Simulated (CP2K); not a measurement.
## CP2K run on HfB2 (P6/mmm, 3 atoms in the cell): self-consistent single point

Method: CP2K with PBE, GPW, DZVP-MOLOPT-SR-GTH basis, GTH-PBE potentials (GTH_POTENTIALS).

The input file:

```
&GLOBAL
  PROJECT scf
  RUN_TYPE ENERGY_FORCE
  PRINT_LEVEL LOW
&END GLOBAL
&FORCE_EVAL
  METHOD Quickstep
  STRESS_TENSOR ANALYTICAL
  &DFT
    BASIS_SET_FILE_NAME BASIS_MOLOPT
    POTENTIAL_FILE_NAME GTH_POTENTIALS
    &QS
      METHOD GPW
      EPS_DEFAULT 1E-11
    &END QS
    &MGRID
      CUTOFF 500
      REL_CUTOFF 40
      NGRIDS 5
    &END MGRID
    &SCF
      SCF_GUESS ATOMIC
      EPS_SCF 1E-6
      MAX_SCF 100
      ADDED_MOS 4
      &DIAGONALIZATION
        ALGORITHM STANDARD
      &END DIAGONALIZATION
      &MIXING
        METHOD BROYDEN_MIXING
        ALPHA 0.2
        NBUFFER 12
        BETA 1
      &END MIXING
      &SMEAR ON
        METHOD GAUSSIAN
        SIGMA [eV] 0.1
      &END SMEAR
    &END SCF
    &KPOINTS
      SCHEME MONKHORST-PACK 10 10 8
      GAMMA_CENTERED T
    &END KPOINTS
    &XC
      &XC_FUNCTIONAL PBE
      &END XC_FUNCTIONAL
    &END XC
    &PRINT
      &MO
        EIGENVALUES T
        OCCUPATION_NUMBERS T
        NDIGITS 8
        FILENAME mo
        &EACH
          QS_SCF 0
        &END EACH
        ADD_LAST NUMERIC
      &END MO
      &MULLIKEN OFF
      &END MULLIKEN
    &END PRINT
  &END DFT
  &SUBSYS
    &CELL
      ABC 3.19055400 3.19055416 3.53602800
      ALPHA_BETA_GAMMA 90.00000000 90.00000000 119.99999835
      PERIODIC XYZ
    &END CELL
    &COORD
      SCALED
      Hf       0.00000000     0.00000000     0.00000000
      B        0.33333333     0.66666667     0.50000000
      B        0.66666667     0.33333333     0.50000000
    &END COORD
    &KIND Hf
      BASIS_SET DZVP-MOLOPT-SR-GTH-q12
      POTENTIAL GTH-PBE-q12
    &END KIND
    &KIND B
      BASIS_SET DZVP-MOLOPT-SR-GTH-q3
      POTENTIAL GTH-PBE-q3
    &END KIND
  &END SUBSYS
  &PRINT
    &FORCES ON
    &END FORCES
    &STRESS_TENSOR ON
    &END STRESS_TENSOR
  &END PRINT
&END FORCE_EVAL
```

Output, abridged:

```
 GLOBAL| Method name                                                        CP2K
 GLOBAL| Project name                                                        scf
 GLOBAL| Run type                                                   ENERGY_FORCE

 TOTAL NUMBERS AND MAXIMUM NUMBERS

  Total number of            - Atomic kinds:                                   2
                             - Atoms:                                          3
                             - Shell sets:                                     3
                             - Shells:                                        18
                             - Primitive Cartesian functions:                 14
                             - Cartesian basis functions:                     59
                             - Spherical basis functions:                     52

  Maximum angular momentum of- Orbital basis functions:                        3
                             - Local part of the GTH pseudopotential:          2
                             - Non-local part of the GTH pseudopotential:      4

 SCF PARAMETERS         Density guess:                                    ATOMIC
                        max_scf:                                             100
                        max_diis:                                              4
                        eps_scf:                                        1.00E-06
                        eps_diis:                                       1.00E-01
                        eps_eigval:                                     1.00E-05
                        level_shift [a.u.]:                             0.000000
                        added MOs                                         4    0
                        Mixing method:                            BROYDEN_MIXING
                                                charge density mixing in g-space
                        Smear method:                                   GAUSSIAN
                        Smearing width (sigma) [a.u.]:                  3.67E-03
                        Accuracy threshold:                             1.00E-10
                        No outer SCF

 Extrapolation method: initial_guess

 Number of electrons:                                                         18
 Number of occupied orbitals:                                                  9
 Number of molecular orbitals:                                                13

 Number of orbital functions:                                                 52
 Number of independent orbital functions:                                     52

 SCF WAVEFUNCTION OPTIMIZATION

  Step     Update method      Time    Convergence         Total energy    Change
     1 NoMix/Diag. 0.20E+00      -     1.82913407       -55.6631984585 -5.57E+01
     2 Broy./Diag. 0.20E+00      -     0.08652836       -55.4563537836  2.07E-01
     3 Broy./Diag. 0.20E+00      -     0.23941215       -55.2830889038  1.73E-01
     4 Broy./Diag. 0.20E+00      -     0.01995763       -55.0741176674  2.09E-01
     5 Broy./Diag. 0.20E+00      -     0.01425396       -55.0495255208  2.46E-02
     6 Broy./Diag. 0.20E+00      -     0.00178176       -55.0289117819  2.06E-02
     7 Broy./Diag. 0.20E+00      -     0.00100188       -55.0280722718  8.40E-04
     8 Broy./Diag. 0.20E+00      -     0.00010190       -55.0266389530  1.43E-03
     9 Broy./Diag. 0.20E+00      -     0.00008738       -55.0270022528 -3.63E-04
    10 Broy./Diag. 0.20E+00      -     0.00002363       -55.0271693373 -1.67E-04
    11 Broy./Diag. 0.20E+00      -     0.00000129       -55.0272007646 -3.14E-05
    12 Broy./Diag. 0.20E+00      -     0.00000173       -55.0272049801 -4.22E-06
    13 Broy./Diag. 0.20E+00      -     0.00000020       -55.0272064221 -1.44E-06

  *** SCF run converged in    13 steps ***

  Electronic density on regular grids:        -18.0000000001       -0.0000000001
  Core density on regular grids:               17.9999999997       -0.0000000003
  Total charge density on r-space grids:       -0.0000000004
  Total charge density g-space grids:          -0.0000000004

  Overlap energy of the core charge distribution:               0.00000003333251
  Self energy of the core charge distribution:                -84.65753870924442
  Core Hamiltonian energy:                                     19.51150316837966
  Hartree energy:                                              18.45378050561392
  Exchange-correlation energy:                                 -8.33488246302699
  Smearing free energy correction:                             -0.00006895716017
  Fermi energy:                                                 0.43486183587516

  Total energy:                                               -55.02720642210803
  Total energy (extrapolated to sigma->0):                    -55.02717194352795

 ENERGY| Total FORCE_EVAL ( QS ) energy [hartree]            -55.027207693158971

 FORCES| Atomic forces [hartree/bohr]
 FORCES|   Atom     x               y               z               |f|
 FORCES|      1  5.02170646E-11  2.80501392E-09 -1.64124729E-13   2.80546340E-09
 FORCES|      2  4.36090342E-06 -2.53827185E-06  1.56619617E-15   5.04582031E-06
 FORCES|      3 -4.35984496E-06  2.53688213E-06  2.49616497E-18   5.04420648E-06
 FORCES| Sum     1.10868330E-09  1.41529185E-09 -1.62556037E-13
 FORCES| Total atomic force                                       1.79784029E-09

 STRESS| Analytical stress tensor [bar]
 STRESS|                        x                   y                   z
 STRESS|      x       -1.16826461892E+05  -1.78068463916E+01  -5.63423031785E-08
 STRESS|      y       -1.78068463916E+01  -1.16847593064E+05   2.43292626303E-08
 STRESS|      z       -5.63423031785E-08   2.43292626303E-08  -1.04199825369E+05
 STRESS| 1/3 Trace                                            -1.12624626775E+05
```

The run converged in 13 iterations.

The starting cell has typed, rounded lattice constants, without a prior relaxation at this level. Its lattice was rescaled by a random factor within 2.5 % of one. Values carry the incompleteness of an atom-centred basis. With a pressure of about -11 GPa the cell is away from its equilibrium volume at this level.

Cost on one core of a shared machine: roughly 80 s.
